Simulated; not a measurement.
BaSi₂ (model structure, started from the fluorite type, Fm-3m, No. 225, 3 atoms in the cell): properties by level of theory

```json
[
 {"level (code)": "PBE", "lattice parameter a (Å)": "7.272", "formation enthalpy (eV/atom)": "0.762"},
 {"level (code)": "PBEsol", "lattice parameter a (Å)": "7.124", "formation enthalpy (eV/atom)": "0.729"},
 {"level (code)": "PBE-D3(BJ)", "lattice parameter a (Å)": "7.159", "formation enthalpy (eV/atom)": "0.780"}
]
```

The program's density-functional and Hartree–Fock values are scalar-relativistic unless marked +SOC, with PAW data made under PBE.

Computed values are for the static lattice.

A model structure was made by putting elements into a prototype or built by hand; it is no filed structure, need not be a known phase, and can be a saddle point held by its symmetry.

The program is a code for electronic structure.
